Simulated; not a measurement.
## InGaSbAs (model structure, Pmm2, No. 25, 4 atoms in the cell): band gap by level of theory

No measured value is used here.

```csv
level (code),value (eV)
LDA,0.00
PBE,0.00
PBE+SOC,0.00
PBEsol,0.00
PBEsol+SOC,0.00
r²SCAN,0.02
HSE06,0.18
```

Computed values are for a static lattice. Spin–orbit coupling is included only where a level's name says +SOC; with heavier elements it mostly lowers gaps and can invert bands. A gap of zero means that the bands touch or overlap; how far they overlap is not shown. HSE06: PBE has no gap here, and a hybrid on a coarse mesh can open a false one. Values are at the PBEsol cell. Cutoffs and k meshes differ between the levels. The program's density-functional and Hartree–Fock values are scalar-relativistic unless marked +SOC, with PAW data made under PBE.

A model structure was made by putting elements into a prototype or built by hand; it is no filed structure, need not be a known phase, and can be a saddle point held by its symmetry.

The program is an electronic-structure code.
